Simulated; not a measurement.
## PBE against r2SCAN: MoSi2, Pb on a Si site

Consider a 15-atom supercell of MoSi2 (space group I4/mmm, No. 139; a = 3.217 Å, c = 7.873 Å) at its relaxed geometry.

(Cell as relaxed with PBE.)

Levels (PAW, earlier PAW set): PBE (420 eV, spin-orbit coupling left out); r2SCAN (500 eV, no spin-orbit coupling).

Each level relaxes its own structure.

Modification: one Si atom is replaced by Pb, atoms relaxed at fixed cell, starting from a slightly rattled geometry.

```json
[
 {"quantity": "pressure", "PBE": "13.4 GPa", "r2SCAN": "(withheld)"},
 {"quantity": "largest displacement of a host atom from its site in the perfect cell", "PBE": "0.11 Å", "r2SCAN": "(withheld)"}
]
```

Q: Given the PBE results, estimate those of r2SCAN.

A: 
- pressure, r2SCAN: 14.2 GPa
- largest displacement of a host atom from its site in the perfect cell, r2SCAN: 0.11 Å

PBE's pressure lies 0.8 GPa below r2SCAN's; the two agree on the largest displacement of a host atom from its site in the perfect cell. Neither level is exact; r2SCAN is the comparison here, not a measurement.

The cell is small, so the values are those of an ordered compound at a high defect concentration; dilute-limit values will differ. The k-meshes differ: 7×7×7 for PBE and 5×5×5 for r2SCAN, the latter chosen for an insulator and coarse for a metal. All final runs are without spin polarisation.
